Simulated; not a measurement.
# Response to strain in ZnGeAs2

The reference is ZnGeAs2 in the chalcopyrite structure (space group I-42d, No. 122; a = 5.655 Å, c = 11.187 Å). Axes: x, y, z lie along a, b, c of the conventional cell.

Strains are applied to the cell and any free atomic positions relax.

All numbers come from DFT with PBEsol, PAW potentials and a 420 eV plane-wave cutoff, scalar-relativistic without spin-orbit coupling.

Notes on the quantities. energy relative to the base: free energy F; pressure: mean of the normal stresses, compression positive.

```json
[
 {"variant": "base", "band gap": "0.16 eV", "energy relative to the base": "0 meV/atom", "volume per atom": "22.36 Å³", "pressure": "0.01 GPa"},
 {"variant": "uniaxial strain ε_zz = +1.50 %", "band gap": "0.10 eV", "energy relative to the base": "+1.6 meV/atom", "volume per atom": "22.69 Å³", "pressure": "-0.97 GPa"},
 {"variant": "uniaxial strain ε_zz = +2.25 %", "band gap": "zero", "energy relative to the base": "+3.6 meV/atom", "volume per atom": "22.86 Å³", "pressure": "-1.4 GPa"},
 {"variant": "uniaxial strain ε_zz = +3.00 %", "band gap": "zero", "energy relative to the base": "+6.3 meV/atom", "volume per atom": "23.03 Å³", "pressure": "-1.9 GPa"}
]
```

A case with no gap was solved on a k-mesh chosen for an insulator, which is coarse for it. Whether these cells are dynamically stable was not tested. All final runs are without spin polarisation. Gaps under 0.05 eV, about the width of the smearing, are given as zero. The zero or small gap of ZnGeAs2 can change with the level of theory.
